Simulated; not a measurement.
Consider the energy of one form of LaOF over another. The value is E(A) − E(B), in meV per atom.

A: LaOF (P4/nmm), 6 atoms in the cell; this is a cell whose start was taken from, or built on, an entry of a structure database, and that this text hasn't matched to a measured one, k-point mesh 8×8×6 on the run's own vectors.
```xyz
6
Lattice="4.0952 0.0000 0.0000 0.0000 4.0952 0.0000 0.0000 0.0000 5.8637" Properties=species:S:1:pos:R:3 pbc="T T T"
La     2.0476     0.0000     4.1877
La     0.0000     2.0476     1.6760
O      0.0000     0.0000     2.9318
O      2.0476     2.0476     2.9318
F      2.0476     2.0476     0.0000
F      0.0000     0.0000     0.0000
```

B: LaOF (R-3m), 6 atoms in the cell; this is a cell whose start was taken from, or built on, an entry of a structure database, and that this text hasn't matched to a measured one, k-point mesh 10×10×10 on the run's own vectors.
```
LaFO
1.0
   -2.03289     3.52107     0.00000
   -4.06578     0.00000     0.00000
   -2.03289     1.17369     6.79199
La O F
2 2 2
Direct
  0.74126   0.74126   0.77623
  0.25874   0.25874   0.22377
  0.62335   0.62335   0.12994
  0.37665   0.37665   0.87006
  0.87127   0.87127   0.38619
  0.12873   0.12873   0.61381
```

Computed with an electronic-structure code (plane waves, PAW), its PAW set soft_1, cutoff 420 eV. The structures are at rest with PBE; other levels are single points on them. HSE06 runs on coarser k-point meshes, mended by the PBE difference between the two meshes. Neutral cells; Fermi-Dirac smearing of at most 0.05 eV in the solids, energies taken to zero width. The lattices are those relaxed with PBE, so at other levels the solids can be strained, which adds to the spread. A dispersion term (D3(BJ), or D4 for r2SCAN) was computed beside these levels and is taken off wherever the name lacks it. Space groups of crystals are read within 0.01 Å. Static lattices, no vibrational contributions. No structure search was made; lower ones may exist. Spin-orbit coupling is left out.

Levels: PBE, PBE+D3(BJ), LDA, PBEsol, HSE06, HSE06+D3(BJ).

Question: Say for each level which of the two is the more stable.

Answer: LaOF (P4/nmm) (A): PBE (-5), PBE+D3(BJ) (-3), HSE06 (-4); too close to call: LDA (1), PBEsol (-2), HSE06+D3(BJ) (0) (values in meV/atom; within 2 meV/atom of zero counts as too close to call). The levels shown span 6 meV/atom, from PBE (-5) to LDA (1).

The program is a code for electronic structure.
